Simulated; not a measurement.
Band structure of SiSe2 (Ibam, 6 atoms in the cell).

```
SiSe2
1.0
   -3.35598     4.74878     2.95081
    3.35598    -4.74878     2.95081
    3.35598     4.74878    -2.95081
Si Se
2 4
Direct
  0.75000   0.75000   0.00000
  0.25000   0.25000   0.00000
  0.37364   0.68927   0.06291
  0.62636   0.31073   0.93709
  0.12636   0.18927   0.31563
  0.87364   0.81073   0.68437
```

Level of theory: PBE (plane waves, PAW).

Settings: kpoints.mp_grid.grid = 3 3 3; hamiltonian.xc = pbe; hamiltonian.pseudopotentials = {kind: paw} (the program's default PAW files); scf.occupations.method = fixed; kpoints.band_path.npoints = 8.

The starting cell comes from a database of computed structures (which also holds hypothetical and non-ambient phases and stackings), without a prior relaxation at this level. Its lattice was rescaled by a random factor within 2.5 % of one.

**Question.** Predict the gap along the standard path and the places of the band edges.

**Answer.** The gap along the path is 1.94 eV, direct at Z to within 0.01 eV.

Levels in eV from the top of the valence band on the path, bands 33 to 40:
```json
[
 {"point": "Γ", "33": "-1.42", "34": "-0.79", "35": "-0.55", "36": "-0.41", "37": "2.93", "38": "3.26", "39": "3.45", "40": "5.04"},
 {"point": "X", "33": "-1.56", "34": "-0.97", "35": "-0.92", "36": "-0.39", "37": "2.18", "38": "2.53", "39": "3.67", "40": "4.05"},
 {"point": "L", "33": "-1.42", "34": "-1.03", "35": "-0.88", "36": "-0.35", "37": "2.38", "38": "2.59", "39": "3.81", "40": "4.03"},
 {"point": "T", "33": "-0.77", "34": "-0.77", "35": "-0.75", "36": "-0.75", "37": "2.51", "38": "2.51", "39": "4.03", "40": "4.03"},
 {"point": "W", "33": "-0.86", "34": "-0.86", "35": "-0.73", "36": "-0.73", "37": "2.60", "38": "2.60", "39": "3.76", "40": "3.76"},
 {"point": "R", "33": "-1.11", "34": "-1.11", "35": "-0.58", "36": "-0.58", "37": "2.59", "38": "2.59", "39": "4.19", "40": "4.19"},
 {"point": "X1", "33": "-1.56", "34": "-0.97", "35": "-0.92", "36": "-0.39", "37": "2.18", "38": "2.53", "39": "3.67", "40": "4.05"},
 {"point": "Z", "33": "-1.95", "34": "-1.94", "35": "-1.50", "36": "-0.01", "37": "1.94", "38": "3.56", "39": "3.85", "40": "4.55"},
 {"point": "Y", "33": "-1.86", "34": "-1.80", "35": "-1.18", "36": "0.00", "37": "2.21", "38": "3.45", "39": "4.13", "40": "4.58"},
 {"point": "S", "33": "-1.74", "34": "-1.38", "35": "-0.78", "36": "-0.08", "37": "2.86", "38": "3.86", "39": "3.87", "40": "4.37"}
]
```

Keys are those of the program.
